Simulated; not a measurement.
**Band offsets of AlAs against InP**

Offsets in eV, AlAs less InP, by the potential line-up in superlattices of n layers of InP and m of AlAs; lattices are PBE's; HSE06 edges stand on the PBE line-up; where a layer carries a field, the mean of both interfaces. Materials are held in the type named, stable or not.

Methods: PBE (plane waves to 420 eV, PAW); HSE06 (plane waves to 420 eV, PAW). Geometries and values that name no level are of the first. No spin–orbit coupling; PBE gaps are too small against experiment. HSE06 ran on meshes of its own (6×6×3, 5×3×3); its edges and gaps are taken over the mesh and over extra points off it, mostly where PBE has its edges.

```json
[
 {"type and plane": "(1) wurtzite (0001)", "in-plane lattice": "AlAs", "n/m": "6/6", "interfaces": "plain", "ΔEv PBE": "[?]", "ΔEc PBE": "–", "ΔEv HSE06": "[?]", "ΔEc HSE06": "[?]"},
 {"type and plane": "(2) wurtzite (0001)", "in-plane lattice": "InP", "n/m": "6/6", "interfaces": "plain", "ΔEv PBE": "-0.02", "ΔEc PBE": "–", "ΔEv HSE06": "-0.04", "ΔEc HSE06": "+0.23"},
 {"type and plane": "(3) wurtzite (10-10)", "in-plane lattice": "InP", "n/m": "4/4", "interfaces": "plain", "ΔEv PBE": "+0.09", "ΔEc PBE": "–", "ΔEv HSE06": "+0.08", "ΔEc HSE06": "+0.63"}
]
```

Problem. Complete the blanks.

Solution. 
- (1) wurtzite (0001), ΔEv PBE: -0.31
- (1) wurtzite (0001), ΔEv HSE06: -0.33
- (1) wurtzite (0001), ΔEc HSE06: +0.82
